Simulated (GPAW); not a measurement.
A self-consistent single point of RbBr (Fm-3m, 2 atoms in the cell) with GPAW.

Method of the run: PBEsol, GPAW PAW datasets PBEsol (made by gpaw-setup) (plane waves; GPAW).

```
CELL_PARAMETERS angstrom
      0.00000     3.42312     3.42312
      3.42312     0.00000     3.42312
      3.42312     3.42312     0.00000
ATOMIC_POSITIONS crystal
  Rb 0.00000 0.00000 0.00000
  Br 0.50000 0.50000 0.50000
```

Reference input (self-consistent single point, DFT PBE, plane waves, GPAW PAW datasets PBE (gpaw-data 1.0.1)): mode = pw; ecut = 550 eV; xc = PBE; kpts = 7 7 7; mesh shift (steps) = 0 0 0; occupations.name = fermi-dirac; occupations.width = 0.05 eV; nbands = -6; convergence.density = 1e-05 e/electron; convergence.energy = 1e-05 eV/electron; convergence.bands = -4; symmetry.symmorphic = false. This run's input differs from it in these lines:

```diff
@@ -13,3 +13,3 @@
 calc = GPAW(mode={'name': 'pw', 'ecut': 550},
-            xc='PBE',
+            xc='PBEsol',
             kpts=(7, 7, 7),
```

Its files differ too (potentials: GPAW PAW datasets PBEsol (made by gpaw-setup)).

Log, with long lists cut:

```
     iter     time        total  log10-change:
                         energy   eigst   dens
iter:   1 --:--:--    -6.432009   +1.06
iter:   2 --:--:--    -6.405459   +0.20  -1.32
iter:   3 --:--:--    -6.293027   -0.65  -1.36
iter:   4 --:--:--    -6.293043   -1.35  -1.64
iter:   5 --:--:--    -6.306162   -2.00  -1.63
iter:   6 --:--:--    -6.303120   -2.93  -1.95
iter:   7 --:--:--    -6.303056   -3.86  -2.66
iter:   8 --:--:--    -6.303063c  -4.41  -2.84
iter:   9 --:--:--    -6.303041c  -5.20  -3.14
iter:  10 --:--:--    -6.303054c  -5.19  -3.27
iter:  11 --:--:--    -6.303053c  -6.18  -3.83
iter:  12 --:--:--    -6.303053c  -7.11  -4.25
iter:  13 --:--:--    -6.303053c  -7.96c -4.43
iter:  14 --:--:--    -6.303053c  -8.48c -4.47
iter:  15 --:--:--    -6.303053c  -8.91c -4.54
iter:  16 --:--:--    -6.303053c  -9.47c -4.56
iter:  17 --:--:--    -6.303053c  -9.44c -4.57
iter:  18 --:--:--    -6.303054c  -7.89c -4.60
iter:  19 --:--:--    -6.303054c  -8.78c -4.79
iter:  20 --:--:--    -6.303054c  -8.46c -4.82
iter:  21 --:--:--    -6.303054c  -9.60c -5.08c
Converged after 21 iterations.

Dipole moment: (0.000000, 0.000000, 0.000000) |e|*Ang

Energy contributions relative to reference atoms: (reference = -151908.288283)

Kinetic:         +8.621095
Potential:       -8.303331
External:        +0.000000
XC:              -6.579217
Entropy (-ST):   -0.000000
Local:           -0.041601
SIC:             +0.000000
--------------------------
Free energy:     -6.303054
Extrapolated:    -6.303054

Showing only first 2 kpts
 Kpt  Band  Eigenvalues  Occupancy
  0     6     -0.16099    2.00000
  0     7     -0.16099    2.00000
  0     8      4.06426    0.00000
  0     9      7.04831    0.00000

  1     6     -0.20457    2.00000
  1     7     -0.20457    2.00000
  1     8      4.64993    0.00000
  1     9      6.55192    0.00000

Fermi level: 1.44399

Gap: 4.225 eV
Transition (v -> c):
  (s=0, k=0, n=7, [0.00, 0.00, 0.00]) -> (s=0, k=0, n=8, [0.00, 0.00, 0.00])
No difference between direct/indirect transitions
Energy (eV): -6.303054

Forces in eV/Ang:
  0 Rb    0.00000    0.00000    0.00000
  1 Br   -0.00000   -0.00000   -0.00000

Stress tensor:
    -0.000074     0.000000     0.000000
     0.000000    -0.000074     0.000000
     0.000000     0.000000    -0.000074
Stress (GPa, Voigt): [-0.0118 -0.0118 -0.0118  0.      0.      0.    ]
```

The run converged in 21 iterations. GPAW prints stress with tension positive. Against the reference run the pressure goes from 1.08 to 0.01 GPa and the gap on the mesh goes from 4.376 to 4.225 eV.

The starting cell comes from a database of computed structures (which also holds hypothetical and non-ambient phases and stackings), without a prior relaxation at this level. Its lattice was rescaled by a random factor within 2.5 % of one.

Cost on one core of a shared machine: roughly 30 s.
